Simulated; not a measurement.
Step 3 of the relaxation of B on the Si site + Sb on the Si site in silicon, charge 0: positions (Å) and forces (eV/Å). Level of theory: PBE, PAW (plane waves to 420 eV). Γ-point k-points, no spin polarisation. The relaxation began from host sites, with small random moves.

```
216
Lattice="16.4100 0.0000 0.0000 0.0000 16.4100 0.0000 0.0000 0.0000 16.4100" Properties=species:S:1:pos:R:3:forces:R:3 pbc="T T T"
B     -0.1000    -0.0993    -0.0988   -0.1526   -0.1661   -0.1589
Si    -0.1009     2.8140     2.8138    0.0080   -0.0229   -0.0130
Sb     1.2377     1.2395     1.2448   -0.0507   -0.0523   -0.0879
Si     1.3769     4.1181     4.1178    0.0093   -0.0043   -0.0064
Si     2.8134    -0.0997     2.8111   -0.0240   -0.0028    0.0014
Si     2.8122     2.8111    -0.0944   -0.0254   -0.0182   -0.0164
Si     4.1176     1.3762     4.1185   -0.0084    0.0086   -0.0144
Si     4.1200     4.1195     1.3765   -0.0161   -0.0174    0.0135
Si     0.0004     0.0001     5.4717   -0.0018    0.0023   -0.0049
Si    -0.0038     2.7333     8.2109    0.0034    0.0005   -0.0029
Si     1.3639     1.3645     6.8446    0.0007    0.0010   -0.0022
Si     1.3668     4.0997     9.5768   -0.0014    0.0056   -0.0010
Si     2.7333    -0.0028     8.2105    0.0050    0.0006   -0.0026
Si     2.7325     2.7327     5.4800   -0.0005   -0.0017   -0.0050
Si     4.1011     1.3660     9.5768    0.0024   -0.0002   -0.0013
Si     4.1046     4.1041     6.8416   -0.0008    0.0003   -0.0029
Si    -0.0039    -0.0048    10.9493    0.0028    0.0056   -0.0032
Si    -0.0188     2.6821    13.7114   -0.0005   -0.0120    0.0191
Si     1.3649     1.3652    12.3165    0.0082    0.0096   -0.0181
Si     1.3529     4.1206    15.0054    0.0029   -0.0036    0.0100
Si     2.6812    -0.0185    13.7114   -0.0068   -0.0068    0.0124
Si     2.7313     2.7299    10.9442   -0.0039    0.0005   -0.0050
Si     4.1206     1.3508    15.0056   -0.0063    0.0094    0.0164
Si     4.1036     4.1024    12.3006   -0.0026    0.0017    0.0039
Si     0.0006     5.4709     0.0014    0.0009    0.0007   -0.0066
Si    -0.0034     8.2113     2.7334    0.0017   -0.0054   -0.0003
Si     1.3644     6.8452     1.3644   -0.0027   -0.0044    0.0000
Si     1.3667     9.5776     4.0994    0.0007   -0.0024    0.0082
Si     2.7326     5.4798     2.7317    0.0019   -0.0016    0.0060
Si     2.7335     8.2107    -0.0035    0.0031   -0.0027   -0.0010
Si     4.1035     6.8417     4.1042    0.0024   -0.0013   -0.0048
Si     4.1013     9.5768     1.3656    0.0037   -0.0004   -0.0041
Si    -0.0067     5.4790     5.4781   -0.0012   -0.0017    0.0003
Si    -0.0028     8.2092     8.2078    0.0089    0.0009    0.0027
Si     1.3680     6.8426     6.8421   -0.0035    0.0051    0.0056
Si     1.3644     9.5778     9.5759    0.0185    0.0020    0.0041
Si     2.7326     5.4701     8.2087   -0.0008   -0.0023   -0.0020
Si     2.7324     8.2095     5.4701   -0.0010   -0.0016   -0.0031
Si     4.1017     6.8397     9.5732    0.0045    0.0005   -0.0015
Si     4.1020     9.5735     6.8395    0.0045    0.0005   -0.0009
Si    -0.0046     5.4577    10.9507    0.0201   -0.0075    0.0059
Si    -0.0015     8.2063    13.6756   -0.0053   -0.0017    0.0017
Si     1.3627     6.8446    12.2995    0.0164    0.0021   -0.0061
Si     1.3635     9.5783    15.0412    0.0004   -0.0035    0.0014
Si     2.7383     5.4834    13.6577   -0.0147    0.0055    0.0027
Si     2.7345     8.2107    10.9380   -0.0153   -0.0006   -0.0006
Si     4.1016     6.8425    15.0394   -0.0042   -0.0083    0.0040
Si     4.0987     9.5786    12.3096   -0.0001   -0.0026   -0.0007
Si    -0.0040    10.9483    -0.0041    0.0026   -0.0022    0.0019
Si    -0.0186    13.7101     2.6816   -0.0060    0.0180   -0.0121
Si     1.3649    12.3147     1.3662    0.0110   -0.0161    0.0048
Si     1.3512    15.0039     4.1204    0.0168    0.0132    0.0019
Si     2.7322    10.9438     2.7303   -0.0051   -0.0066    0.0008
Si     2.6812    13.7100    -0.0167   -0.0066    0.0151   -0.0109
Si     4.1040    12.2999     4.1034   -0.0021    0.0078   -0.0002
Si     4.1231    15.0013     1.3528   -0.0102    0.0220   -0.0028
Si    -0.0043    10.9528     5.4559    0.0148    0.0026   -0.0052
Si    -0.0012    13.6749     8.2072   -0.0003    0.0035   -0.0004
Si     1.3629    12.3013     6.8430    0.0178   -0.0094    0.0045
Si     1.3639    15.0418     9.5781   -0.0046   -0.0009   -0.0020
Si     2.7346    10.9399     8.2089   -0.0159   -0.0049    0.0036
Si     2.7393    13.6595     5.4830   -0.0216   -0.0077    0.0059
Si     4.0986    12.3097     9.5789   -0.0016   -0.0004   -0.0041
Si     4.1017    15.0396     6.8435   -0.0045    0.0094   -0.0133
Si     0.0000    10.9460    10.9473   -0.0174    0.0091    0.0054
Si    -0.0027    13.6966    13.6982    0.0195    0.0019   -0.0028
Si     1.3553    12.3225    12.3224    0.0215   -0.0018    0.0022
Si     1.2266    15.1353    15.1369   -0.2782    0.2840    0.2806
Si     2.7289    10.9487    13.6749    0.0051   -0.0104    0.0001
Si     2.7285    13.6751    10.9485    0.0084    0.0032   -0.0097
Si     4.0756    12.3300    15.0482    0.0022    0.0087   -0.0173
Si     4.0762    15.0488    12.3289   -0.0011   -0.0187    0.0115
Si     5.4712    -0.0001     0.0019    0.0040   -0.0022   -0.0071
Si     5.4792     2.7313     2.7317   -0.0013    0.0079    0.0085
Si     6.8456     1.3641     1.3649   -0.0078   -0.0023   -0.0036
Si     6.8407     4.1043     4.1026    0.0010   -0.0055    0.0016
Si     8.2110    -0.0041     2.7337   -0.0018    0.0042   -0.0002
Si     8.2109     2.7339    -0.0029   -0.0015    0.0003    0.0013
Si     9.5764     1.3666     4.1003    0.0007   -0.0023    0.0055
Si     9.5771     4.1020     1.3657   -0.0023    0.0006   -0.0030
Si     5.4789    -0.0073     5.4782    0.0010    0.0000    0.0046
Si     5.4708     2.7327     8.2091   -0.0029   -0.0011   -0.0022
Si     6.8425     1.3680     6.8424    0.0050   -0.0083    0.0036
Si     6.8405     4.1023     9.5730   -0.0016    0.0025    0.0002
Si     8.2103    -0.0038     8.2068    0.0018    0.0144    0.0032
Si     8.2077     2.7326     5.4694    0.0014    0.0042   -0.0016
Si     9.5771     1.3640     9.5766    0.0036    0.0123    0.0056
Si     9.5727     4.1022     6.8384   -0.0010    0.0004    0.0034
Si     5.4585    -0.0057    10.9505   -0.0108    0.0205    0.0074
Si     5.4828     2.7368    13.6592    0.0066   -0.0081   -0.0034
Si     6.8436     1.3632    12.2997    0.0043    0.0095   -0.0077
Si     6.8431     4.1005    15.0388   -0.0104   -0.0018    0.0084
Si     8.2064    -0.0007    13.6747   -0.0002   -0.0032    0.0042
Si     8.2099     2.7341    10.9387    0.0035   -0.0096   -0.0036
Si     9.5780     1.3631    15.0424   -0.0017    0.0018   -0.0029
Si     9.5783     4.0986    12.3100   -0.0034   -0.0002    0.0003
Si     5.4804     5.4791    -0.0071   -0.0021    0.0028   -0.0060
Si     5.4703     8.2086     2.7321   -0.0011   -0.0014    0.0035
Si     6.8440     6.8439     1.3673    0.0025    0.0033   -0.0051
Si     6.8400     9.5730     4.1015    0.0010   -0.0001    0.0017
Si     8.2090     5.4708     2.7322   -0.0019    0.0002    0.0007
Si     8.2100     8.2101    -0.0043    0.0013    0.0013    0.0153
Si     9.5729     6.8402     4.1020   -0.0028    0.0002    0.0034
Si     9.5781     9.5792     1.3629    0.0021   -0.0009    0.0117
Si     5.4707     5.4707     5.4699   -0.0035   -0.0010   -0.0001
Si     5.4697     8.2055     8.2053   -0.0021   -0.0022    0.0016
Si     6.8381     6.8385     6.8383    0.0036    0.0007    0.0007
Si     6.8371     9.5731     9.5731   -0.0005    0.0002   -0.0011
Si     8.2061     5.4702     8.2051   -0.0021   -0.0001   -0.0012
Si     8.2057     8.2060     5.4705   -0.0006   -0.0006   -0.0049
Si     9.5745     6.8368     9.5732   -0.0015   -0.0013    0.0000
Si     9.5747     9.5744     6.8359   -0.0035   -0.0026    0.0033
Si     5.4718     5.4718    10.9374    0.0015   -0.0020    0.0042
Si     5.4699     8.2097    13.6727    0.0018   -0.0039    0.0014
Si     6.8386     6.8385    12.3076   -0.0050   -0.0022   -0.0006
Si     6.8331     9.5789    15.0422   -0.0021    0.0012   -0.0171
Si     8.2093     5.4702    13.6731    0.0012   -0.0006   -0.0028
Si     8.2058     8.2050    10.9391   -0.0005   -0.0003    0.0013
Si     9.5790     6.8330    15.0426    0.0013   -0.0029   -0.0146
Si     9.5724     9.5724    12.3066   -0.0003   -0.0041   -0.0011
Si     5.4576    10.9517    -0.0063   -0.0074    0.0058    0.0217
Si     5.4853    13.6568     2.7386    0.0034   -0.0028   -0.0082
Si     6.8445    12.2999     1.3620    0.0051   -0.0110    0.0095
Si     6.8436    15.0386     4.1015   -0.0110    0.0103   -0.0026
Si     8.2102    10.9388     2.7336    0.0019   -0.0018   -0.0089
Si     8.2063    13.6753    -0.0028   -0.0007    0.0036   -0.0037
Si     9.5779    12.3102     4.0988   -0.0015   -0.0026   -0.0038
Si     9.5776    15.0419     1.3620   -0.0009   -0.0015    0.0032
Si     5.4728    10.9376     5.4720   -0.0024    0.0011   -0.0005
Si     5.4696    13.6728     8.2102    0.0024    0.0014   -0.0048
Si     6.8384    12.3085     6.8389   -0.0014   -0.0043   -0.0031
Si     6.8338    15.0433     9.5767   -0.0023   -0.0149    0.0065
Si     8.2053    10.9393     8.2048    0.0012    0.0025   -0.0013
Si     8.2101    13.6731     5.4706   -0.0016    0.0000    0.0011
Si     9.5713    12.3084     9.5713    0.0024   -0.0034   -0.0004
Si     9.5812    15.0433     6.8306   -0.0005   -0.0091    0.0023
Si     5.4691    10.9411    10.9410   -0.0007   -0.0012   -0.0010
Si     5.4574    13.6778    13.6769    0.0113   -0.0038   -0.0031
Si     6.8318    12.3111    12.3101    0.0030   -0.0007    0.0012
Si     6.8351    15.0411    15.0394    0.0008   -0.0006    0.0065
Si     8.2033    10.9415    13.6731   -0.0023    0.0011    0.0047
Si     8.2029    13.6749    10.9410   -0.0013    0.0036   -0.0020
Si     9.5730    12.3079    15.0386    0.0009   -0.0033    0.0027
Si     9.5725    15.0411    12.3067    0.0009    0.0013   -0.0043
Si    10.9491    -0.0034    -0.0033   -0.0067    0.0000   -0.0009
Si    10.9424     2.7324     2.7315   -0.0044   -0.0002   -0.0001
Si    12.3139     1.3668     1.3673   -0.0088    0.0019    0.0019
Si    12.3001     4.1049     4.1026    0.0065   -0.0043    0.0010
Si    13.7115    -0.0171     2.6804    0.0115   -0.0089   -0.0036
Si    13.7104     2.6808    -0.0164    0.0142   -0.0053   -0.0149
Si    15.0035     1.3522     4.1221    0.0066    0.0038    0.0035
Si    15.0029     4.1220     1.3523    0.0108   -0.0001    0.0025
Si    10.9541    -0.0037     5.4553    0.0009    0.0090   -0.0049
Si    10.9379     2.7346     8.2093   -0.0008   -0.0122    0.0025
Si    12.3005     1.3635     6.8444   -0.0099    0.0137    0.0017
Si    12.3099     4.0983     9.5775    0.0002    0.0005   -0.0005
Si    13.6747    -0.0016     8.2071    0.0037    0.0009    0.0007
Si    13.6576     2.7397     5.4838   -0.0005   -0.0185    0.0039
Si    15.0416     1.3628     9.5788   -0.0001   -0.0014   -0.0029
Si    15.0396     4.1017     6.8429    0.0067   -0.0012   -0.0097
Si    10.9474    -0.0001    10.9476    0.0040   -0.0084    0.0024
Si    10.9481     2.7295    13.6765   -0.0109    0.0068   -0.0009
Si    12.3219     1.3576    12.3230    0.0007    0.0131   -0.0024
Si    12.3312     4.0761    15.0484    0.0057    0.0018   -0.0166
Si    13.6961    -0.0019    13.6972   -0.0004    0.0172    0.0013
Si    13.6756     2.7293    10.9485    0.0004    0.0070   -0.0102
Si    15.1354     1.2257    15.1366    0.2788   -0.2686    0.2775
Si    15.0492     4.0772    12.3292   -0.0221   -0.0021    0.0105
Si    10.9526     5.4579    -0.0058    0.0033   -0.0075    0.0166
Si    10.9374     8.2108     2.7340    0.0001    0.0037   -0.0131
Si    12.2990     6.8459     1.3624   -0.0078    0.0030    0.0105
Si    12.3099     9.5784     4.0974   -0.0019   -0.0020    0.0032
Si    13.6574     5.4858     2.7372   -0.0011   -0.0004   -0.0100
Si    13.6740     8.2082    -0.0021    0.0059   -0.0035   -0.0020
Si    15.0392     6.8433     4.1009    0.0087   -0.0073   -0.0015
Si    15.0415     9.5782     1.3627   -0.0004   -0.0018    0.0008
Si    10.9375     5.4726     5.4718    0.0030    0.0018   -0.0018
Si    10.9402     8.2055     8.2048    0.0000    0.0006   -0.0024
Si    12.3085     6.8388     6.8379   -0.0031   -0.0009   -0.0015
Si    12.3089     9.5726     9.5702   -0.0014   -0.0027    0.0020
Si    13.6731     5.4704     8.2094    0.0024   -0.0002   -0.0032
Si    13.6731     8.2103     5.4693    0.0023   -0.0043    0.0023
Si    15.0435     6.8332     9.5779   -0.0159   -0.0007    0.0025
Si    15.0442     9.5791     6.8313   -0.0134    0.0018   -0.0024
Si    10.9418     5.4680    10.9412   -0.0025    0.0025   -0.0028
Si    10.9416     8.2034    13.6736    0.0000    0.0018    0.0035
Si    12.3109     6.8322    12.3099   -0.0004    0.0033    0.0012
Si    12.3075     9.5749    15.0387   -0.0067   -0.0039    0.0000
Si    13.6780     5.4587    13.6770   -0.0037    0.0092   -0.0018
Si    13.6744     8.2036    10.9407    0.0056   -0.0042   -0.0010
Si    15.0399     6.8358    15.0416    0.0051    0.0006   -0.0025
Si    15.0402     9.5725    12.3073    0.0021    0.0033   -0.0044
Si    10.9482    10.9495    -0.0020    0.0019   -0.0001   -0.0090
Si    10.9472    13.6760     2.7287   -0.0073    0.0018    0.0091
Si    12.3222    12.3232     1.3576   -0.0061   -0.0055    0.0107
Si    12.3315    15.0480     4.0742    0.0004   -0.0097    0.0080
Si    13.6754    10.9484     2.7285    0.0010   -0.0122    0.0054
Si    13.6956    13.6966    -0.0014    0.0044    0.0029    0.0155
Si    15.0475    12.3301     4.0755   -0.0143    0.0062    0.0087
Si    15.1355    15.1349     1.2263    0.2808    0.2873   -0.2804
Si    10.9426    10.9422     5.4678   -0.0052   -0.0037    0.0007
Si    10.9420    13.6746     8.2032   -0.0015    0.0042   -0.0032
Si    12.3113    12.3111     6.8318    0.0004    0.0008    0.0050
Si    12.3073    15.0403     9.5741   -0.0030   -0.0001   -0.0041
Si    13.6761    10.9420     8.2019    0.0010   -0.0001    0.0006
Si    13.6778    13.6780     5.4582   -0.0037   -0.0034    0.0085
Si    15.0410    12.3069     9.5740   -0.0001   -0.0051   -0.0034
Si    15.0405    15.0402     6.8369    0.0004    0.0025   -0.0055
Si    10.9393    10.9390    10.9370   -0.0026    0.0019    0.0024
Si    10.9389    13.6744    13.6720   -0.0046   -0.0072    0.0008
Si    12.3047    12.3059    12.3042    0.0017    0.0013    0.0025
Si    12.3114    15.0351    15.0357   -0.0095    0.0084    0.0009
Si    13.6735    10.9408    13.6718   -0.0011   -0.0082    0.0021
Si    13.6738    13.6731    10.9397   -0.0026    0.0004   -0.0052
Si    15.0347    12.3123    15.0365    0.0026   -0.0153   -0.0021
Si    15.0351    15.0353    12.3132    0.0038    0.0025   -0.0142
```

The cell's energy here lies 0.037 eV above the relaxed end, reached after 6 steps.
